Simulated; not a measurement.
The parent structure is AgI (space group P6_3mc, No. 186; a = 4.435 Å, c = 14.611 Å; layered, stacked along the Cartesian z axis). Its layers are I–Ag–Ag–I sheets, so this is not the wurtzite phase (β-AgI), which has the same space group.

The change: the layers are restacked (one layer a cell, next layer not shifted, start P-3m1; a/√3 is a third of the long diagonal of a hexagonal layer's cell, and shifts in brackets are in units of the in-plane vectors) and relaxed.

Levels (PAW): PBE-D3(BJ) (420 eV, no SOC); PBE+SOC (420 eV, noncollinear with spin-orbit coupling).

The geometry is relaxed with PBE-D3(BJ).

- PBE-D3(BJ) valence-band top at Γ: 0.00, 0.00, -0.27 eV
- PBE-D3(BJ) band gap: 1.44 eV

Question: What does PBE+SOC give at this geometry for the valence-band top at Γ, hole mass, band gap and electron mass?

Answer: The valence-band top at Γ (three highest Kramers pairs, from the VBM) changes from 0.00, 0.00, -0.27 eV to 0.00, -0.23, -0.58 eV; the hole mass amounts to 1.9 mₑ along c, 0.33 mₑ across (at Γ); the band gap decreases by 0.28 eV (1.44 eV → 1.16 eV); the electron mass comes out as 0.17 mₑ along c, 0.24 mₑ across (at Γ).

Single points use the geometry relaxed with PBE-D3(BJ). Differences between runs with and without spin-orbit coupling are approximate. With I present, leaving out spin-orbit coupling can change the band edges. Effective masses come from finite differences of ±0.01 Å⁻¹. No phonon test of stability was made.
